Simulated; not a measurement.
## (Cd,Hg)S: CdHg3S4

A 16-atom cell of (Cd,Hg)S started in the zinc blende structure, site fractions Cd 0.250, Hg 0.750, short-range order -0.11 among the nearest mixed sites of the first mixed sublattice (0 is random, a negative value favours unlike neighbours), space group Amm2 at the end, an ordered arrangement that its symmetry holds.

The mixing enthalpy is taken against the end members in the zinc blende type (which need not be the stable form of CdS and HgS), relaxed in the same cell and mesh.

These are PBE (plane waves to 420 eV, PAW) values and carry that method's errors. No spin–orbit coupling; with elements this heavy it can move edges by tenths of an eV. Its k-point mesh 4×4×4, Fermi–Dirac width 0.01 eV.

The volume per atom comes out as 26.62 Å³ and the Hg–S bonds (within 1.22 times the sum of covalent radii) is 2.591 Å on average, from 2.588 to 2.594 (24). The Cd–S bonds (within 1.22 times the sum of covalent radii) comes out as 2.570 Å on average, from 2.570 to 2.570 (8) and the mixing enthalpy per site of the mixed sublattice is 5 meV. The departure of the mean lattice parameter from Vegard's line comes out as under 0.15 %, inside the noise of the relaxations. The PBE gap over the mesh and listed points off it is closed or nearly so.

```xyz
16
Lattice="0.0000 5.9706 5.9706 5.9703 -0.0022 5.9728 5.9703 5.9728 -0.0022" Properties=species:S:1:pos:R:3 pbc="T T T"
Hg     0.0000     0.0048     0.0048
Cd     2.9795     2.9864    -0.0011
Cd     2.9795    -0.0011     2.9864
Hg     5.9703     2.9902     2.9902
Hg     0.0000     2.9805     2.9805
Hg     2.9886     5.9717     2.9842
Hg     2.9886     2.9842     5.9717
Hg     5.9703     5.9658     5.9658
S      1.5165     1.4927     1.4927
S      4.4666     4.4682     1.4808
S      4.4666     1.4808     4.4682
S      7.4868     4.4780     4.4780
S      1.4933     4.4780     4.4780
S      4.4666     7.4752     4.4877
S      4.4666     4.4877     7.4752
S      7.4636     7.4633     7.4633
```
